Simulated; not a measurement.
## Response to strain in Ti3Al

The parent structure is Ti₃Al (space group P6_3/mmc, No. 194; a = 5.755 Å, c = 4.655 Å). Axes: x lies along a and z along c of the hexagonal cell.

Strains are applied to the cell and any free atomic positions relax; under biaxial strain the out-of-plane vector relaxes too.

Levels (PAW, earlier PAW set): PBE (420 eV, no spin-orbit coupling); r2SCAN (500 eV, scalar-relativistic without spin-orbit coupling).

The base cell above is that of PBE; each level relaxes its own structures.

Notes on the quantities. energy relative to the base: free energy F.

```json
[
 {"case": "biaxial strain −4.25 %, plane normal [001], relaxed out of plane", "energy relative to the base, PBE": "+51 meV/atom", "energy relative to the base, r2SCAN": "…"},
 {"case": "biaxial strain +1.34 %, plane normal [001], relaxed out of plane", "energy relative to the base, PBE": "+4.2 meV/atom", "energy relative to the base, r2SCAN": "…"},
 {"case": "isotropic strain −3.43 %", "energy relative to the base, PBE": "+70 meV/atom", "energy relative to the base, r2SCAN": "+73 meV/atom"},
 {"case": "uniaxial strain ε_xx = +0.68 %", "energy relative to the base, PBE": "+0.4 meV/atom", "energy relative to the base, r2SCAN": "…"},
 {"case": "uniaxial strain ε_yy = −1.31 %", "energy relative to the base, PBE": "+1.7 meV/atom", "energy relative to the base, r2SCAN": "+1.8 meV/atom"},
 {"case": "tensor shear ε_xy = +1.30 %", "energy relative to the base, PBE": "+1.8 meV/atom", "energy relative to the base, r2SCAN": "+1.9 meV/atom"}
]
```

**Question.** Some entries are withheld; estimate them.

**Answer.** 
- biaxial strain −4.25 %, plane normal [001], relaxed out of plane, energy relative to the base, r2SCAN: +54 meV/atom
- biaxial strain +1.34 %, plane normal [001], relaxed out of plane, energy relative to the base, r2SCAN: +4.6 meV/atom
- uniaxial strain ε_xx = +0.68 %, energy relative to the base, r2SCAN: +0.5 meV/atom

The two levels differ by at most about 3.1 meV/atom. They put the cases in the same order.

No phonon test of stability was made. The final runs are not spin-polarised.
